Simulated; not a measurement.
DFT, LDA, plane waves, the program's default PAW files: PtS2, long cell, atoms displaced (from the phase in space group 164, mp-762) (S10Pt5), 15 atoms. Basis and mesh were picked for this test and aren't claimed converged.

- cell: 3.55, 3.55, 27.99 Å; 90, 90, 120°
- distance to the nearest atom: 2.29 to 2.39 Å
- task: single point
- k mesh: 6×6×1
- hamiltonian.xc: lda
- kind of files: paw
- scf.occupations.method: gaussian
- scf.occupations.width: 0.05 eV
- scf.initial_density.chi_scale: 0.1
- output.forces: true
- binding of workers (--pin): off
- k-point pools (--kpoint-pools): 1
- memory maximum (--max-ram): 8GiB
- accuracy: medium (default)
- basis.precision: auto (default)
- basis.xc_grid: 1 (default)
- scf.eigensolver.kind: auto (default)
- scf.convergence.dr2_threshold: 3.05218e-07 (default)
- scf.lower_state_search: light (default)
- k-points after symmetry: 20
- bands at the start: 90
- electrons: 150
- plane waves at Γ: 5919
- cutoff (eV): 420
- FFT grid: 24×24×192
- symmetry operations: 1

Settings of this run: scf.mixing.algorithm = anderson, scf.mixing.preconditioner = auto, scf.mixing.ndim = 1, scf.algorithm = auto; 4 threads.

```
iteration  dr2 (eV)    Hψ
---------  --------  ----
1            1.43e1  6789
2            1.34e0  3361
3           2.80e-1  2486
4           1.06e-1  1875
5           3.95e-2  1641
6           1.60e-2  1641
7           6.75e-3  1641
8           3.00e-3  1712
9           1.38e-3  1641
10          6.53e-4  1660
11          3.16e-4  1660
12          1.55e-4  1660
13          7.76e-5  1695
14          3.92e-5  1641
15          1.99e-5  1641
16          1.02e-5  1641
17          5.28e-6  1641
18          2.74e-6  1641
19          1.43e-6  1641
20          7.50e-7  1641
21          3.95e-7  1641
22          2.10e-7  4388
```

It converged after 22 SCF iterations.

Problem. Which change of one setting makes this cycle converge in far fewer steps?

Solution. Several could match; the one computed here: scf.mixing.ndim = not set (11 SCF iterations) or scf.mixing.ndim = 4 (11 SCF iterations) or scf.mixing.ndim = 16 (11 SCF iterations), all else kept. With more settings changed, the fewest of all runs of this system: scf.mixing.algorithm = auto (default), scf.mixing.ndim = not set, scf.algorithm = direct_min (8). In that run the program took: scf.eigensolver.kind band_cg, --slots 4. The first change moves the result by: energy under 0.001 meV/atom, forces (largest component) 0.016 meV/Å. Counts are of single runs.

Keys are those of the program.
